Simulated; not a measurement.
```yaml
crystal:
  lattice:
    - [2.93248, 0.00000, 0.00000]
    - [-1.46624, 2.53960, 0.00000]
    - [0.00000, 0.00000, 11.99052]
  atoms:
    - { symbol: Ag, position: [0.00000, 0.00000, 0.00026] }
    - { symbol: Ag, position: [0.66667, 0.33333, 0.20033] }
    - { symbol: Ag, position: [0.33333, 0.66667, 0.40000] }
    - { symbol: Ag, position: [0.00000, 0.00000, 0.59967] }
    - { symbol: Ag, position: [0.66667, 0.33333, 0.79974] }
```

The numbers are results of PBE (plane waves to 420 eV, PAW), not measurements. Scalar-relativistic, without spin–orbit coupling. Its k-point mesh 27×27×10, Fermi–Dirac width 0.1 eV.

Task: Which polytype is this, and how does it compare with the cubic form?

Result: Ag 5H (hccch), stacking ACBAC, hexagonality 40 %, space group P-3m1 (a stacking that need not occur in nature); +2 meV/atom against 3C.
